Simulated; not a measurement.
Start of a relaxation of (Ca,Sn)S alloy cell Ca7SnS8 (rock salt start), prepared with a machine-learned potential:

```xyz
16
Lattice="0.0000 5.7363 5.7363 5.7363 0.0000 5.7363 5.7363 5.7363 0.0000" Properties=species:S:1:pos:R:3 pbc="T T T"
Ca     0.0000     0.0000     0.0000
Ca     2.8681     2.8681     0.0000
Ca     2.8681     0.0000     2.8681
Ca     5.7363     2.8681     2.8681
Ca     0.0000     2.8681     2.8681
Ca     2.8681     5.7363     2.8681
Sn     2.8681     2.8681     5.7363
Ca     5.7363     5.7363     5.7363
S      2.8681     2.8681     2.8681
S      5.7363     5.7363     2.8681
S      5.7363     2.8681     5.7363
S      8.6044     5.7363     5.7363
S      2.8681     5.7363     5.7363
S      5.7363     8.6044     5.7363
S      5.7363     5.7363     8.6044
S      8.6044     8.6044     8.6044
```

Computed with PBE (plane waves to 420 eV, PAW). Spin–orbit coupling is left out. Its k-point mesh 4×4×4, Fermi–Dirac width 0.01 eV.

Held fixed: nothing of the cell; free forces relaxed under 0.03 eV/Å.

Problem. What does it relax into, and how much energy is released?

Solution. The energy falls by 0.034 eV, and the end has space group Fm-3m, which the start had and the run cannot lower.

```xyz
16
Lattice="0.0000 5.7413 5.7413 5.7413 0.0000 5.7413 5.7413 5.7413 0.0000" Properties=species:S:1:pos:R:3 pbc="T T T"
Ca     0.0000     0.0000     0.0000
Ca     2.8706     2.8706     0.0000
Ca     2.8706     0.0000     2.8706
Ca     5.7413     2.8706     2.8706
Ca     0.0000     2.8706     2.8706
Ca     2.8706     5.7413     2.8706
Sn     2.8706     2.8706     5.7413
Ca     5.7413     5.7413     5.7413
S      2.8706     2.8706     2.8327
S      5.7413     5.7413     2.8706
S      5.7792     2.8706     5.7413
S      8.6119     5.7033     5.7413
S      2.8706     5.7792     5.7413
S      5.7033     8.6119     5.7413
S      5.7413     5.7413     8.6119
S      8.6119     8.6119     8.6499
```
